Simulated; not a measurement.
Here is the system:

End structure of Cl on the 1x1 (100) surface of fcc Ni, ferromagnetic, one in a 2x2 cell, started at the site 'hollow Ni-Ni-Ni-Ni over Ni at depth 1.7 Å':

```xyz
17
Lattice="4.9771 0.0000 0.0000 0.0000 4.9771 0.0000 0.0000 0.0000 24.5000" Properties=species:S:1:pos:R:3 pbc="T T T"
Ni     1.2443     1.2443     9.6604
Ni     1.2443     3.7329     9.6604
Ni     3.7329     1.2443     9.6604
Ni     3.7329     3.7329     9.6604
Ni     0.0000     0.0000    11.3557
Ni     0.0000     2.4886    11.3557
Ni     2.4886     0.0000    11.3557
Ni     2.4886     2.4886    11.3557
Ni     1.2443     1.2443    13.0999
Ni     1.2443     3.7329    13.1311
Ni     3.7329     1.2443    13.1311
Ni     3.7329     3.7329    13.1852
Ni    -0.0099    -0.0099    14.8633
Ni    -0.0099     2.4985    14.8633
Ni     2.4985    -0.0099    14.8633
Ni     2.4985     2.4985    14.8633
Cl     1.2443     1.2443    16.4120
```

Set-up: 17 atoms, 5.2 Å thick at the start under the adsorbate (thin: gaps and levels are the slab's own); mesh 6x6x1; 0.1 eV smearing; dipole correction on; 8 atoms held, the rest relaxed; symmetry of the start imposed; spin-polarised, no spin-orbit, no U, no dispersion correction. At the end it is bonded to 4 Ni. In PBE it is, or lies within 0.03 eV of, the lowest of the starts that converged.

A negative adsorption energy means that the adsorbate is more stable on the surface than in its reference.

Task: Predict the change of the step from the bottom to the top vacuum level, against the clean slab from PBE.

Result: -0.19 eV

Task: Predict the adsorption energy against ½ Cl2(g) from PBE.

Result: -2.31 eV

Task: Estimate the work function of the top face that PBE returns for this input.

Result: 4.70 eV

Task: Estimate the change of the work function that PBE returns for this input.

Result: -0.18 eV
